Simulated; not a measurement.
This concerns the formation energy of Sr3Bi2 (P-3m1) from the elements. Reaction: 2 Bi (R-3m) + 3 Sr (fcc) → Sr3Bi2 (P-3m1). Negative: the products are lower in energy. The value is per atom of the solid.

Sr3Bi2 (P-3m1), 5 atoms in the cell; this is a structure built by hand that this text hasn't matched to a measured one, k-point mesh 12×12×6 on the run's own vectors.
```
CELL_PARAMETERS angstrom
      5.67188     0.00000     0.00000
     -2.83594     4.91199     0.00000
      0.00000     0.00000     7.43072
ATOMIC_POSITIONS crystal
  Bi 0.33333 0.66667 0.21158
  Bi 0.66667 0.33333 0.78842
  Sr 0.00000 0.00000 0.00000
  Sr 0.33333 0.66667 0.68021
  Sr 0.66667 0.33333 0.31979
```

Bi (R-3m), 2 atoms in the cell, k-point mesh 16×16×16 on the run's own vectors. Conventional cell: a = 4.5795 Å, b = 4.5795 Å, c = 12.1908 Å, α = 90.00°, β = 90.00°, γ = 120.00°.

Sr (fcc, Fm-3m), 1 atom in the cell, k-point mesh 18×18×18 on the run's own vectors. Conventional cell: a = b = c = 6.0386 Å, α = β = γ = 90.00°.

Computed with an electronic-structure code (plane waves, PAW), the program's default PAW set, cutoff 420 eV, 500 eV for r2SCAN. The structures are at rest with PBE; other levels are single points on them. Neutral cells; Fermi-Dirac smearing of at most 0.10 eV in the solids, energies taken to zero width. The lattices are those relaxed with PBE, so at other levels the solids can be strained, which adds to the spread. A dispersion term (D3(BJ), or D4 for r2SCAN) was computed beside these levels and is taken off wherever the name lacks it. Static lattices, no vibrational contributions. Cells are local rest points, mostly with their start's symmetry. The runs are scalar-relativistic, without spin-orbit coupling.

### Question
What value does PBE give?

### Answer
-0.89 eV/atom, for 2 Bi (R-3m) + 3 Sr (fcc) → Sr3Bi2 (P-3m1).

### Question
List the value at the remaining levels and say how far they part.

### Answer
| Functional | value (eV/atom) | less PBE |
|---|---|---|
| r2SCAN | -1.10 | -0.21 |

The levels shown span 0.21 eV/atom, from r2SCAN (-1.10) to PBE (-0.89).

The program is a quantum-chemistry and plane-wave code.
